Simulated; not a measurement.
TeO₂ (Pbca, No. 61; start mp-2125; cell taken from a computed entry) was calculated with r²SCAN (PAW).

Settings: plane-wave cutoff 500 eV, 8×8×4 k mesh (along the axes of the cell as run), Fermi–Dirac smearing 0.05 eV, scalar-relativistic PAW data made under PBE.

Cell (relaxed at this level):

```
CELL_PARAMETERS angstrom
      5.50200     0.00000     0.00000
      0.00000     5.61543     0.00000
      0.00000     0.00000    12.37068
ATOMIC_POSITIONS crystal
  Te 0.52632 0.12019 0.38439
  Te 0.47368 0.87981 0.61561
  Te 0.97368 0.87981 0.88439
  Te 0.02632 0.12019 0.11561
  Te 0.02632 0.37981 0.61561
  Te 0.97368 0.62019 0.38439
  Te 0.47368 0.62019 0.11561
  Te 0.52632 0.37981 0.88439
  O  0.71881 0.41437 0.33608
  O  0.28119 0.58563 0.66392
  O  0.78119 0.58563 0.83608
  O  0.21881 0.41437 0.16392
  O  0.21881 0.08563 0.66392
  O  0.78119 0.91437 0.33608
  O  0.28119 0.91437 0.16392
  O  0.71881 0.08563 0.83608
  O  0.36399 0.66933 0.97159
  O  0.63601 0.33067 0.02841
  O  0.13601 0.33067 0.47159
  O  0.86399 0.66933 0.52841
  O  0.86399 0.83067 0.02841
  O  0.13601 0.16933 0.97159
  O  0.63601 0.16933 0.52841
  O  0.36399 0.83067 0.47159
```

Problem. Estimate the band gap that the calculation returns.

Solution. 
* **band gap**: 2.70 eV (on the SCF k mesh)

Note: the relaxation could not lower the start's symmetry, so the cell can be a saddle point above a distorted one.

Spin–orbit coupling is not included.

The computed numbers hold no vibrational or temperature effects.

A start named mp-… is a Materials Project structure, which need not be a measured phase.

The program is an electronic-structure code.
